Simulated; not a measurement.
The starting structures come from a database of crystals and need not be the phases stable at ambient conditions.

By PBEsol, the system below comes out a metal.

The ballistic (Sharvin) conductance counts the channels at the Fermi level: G/A = (e²/h) × channels of both spins per area.

Given:

```
AuSb2
1.0
    4.79999     0.00000     0.00000
    0.00000     6.78821     0.00000
    2.40000     3.39411     2.40000
Au Sb
1 2
Cartesian
  0.00000   0.00000   0.00000
  2.40000   1.69705   0.00000
  2.40000   5.09116   0.00000
```

Space group of this cell: Fm-3m (fluorite type, a hypothetical form: real AuSb2, aurostibite, has the pyrite structure). The cell was relaxed by PBE-D3(BJ); by PBEsol its mean pressure is -0.5 GPa.

The current flows along the normal of the first two printed cell vectors, the (110) plane of the conventional cell. No spin-orbit coupling; the value is a mean over 0.1 eV about the Fermi level.

Question: Estimate the ballistic conductance per area that PBEsol run with an electronic-structure code returns for this system.

Answer: 0.57 × 10¹⁵ S/m² for both spins.
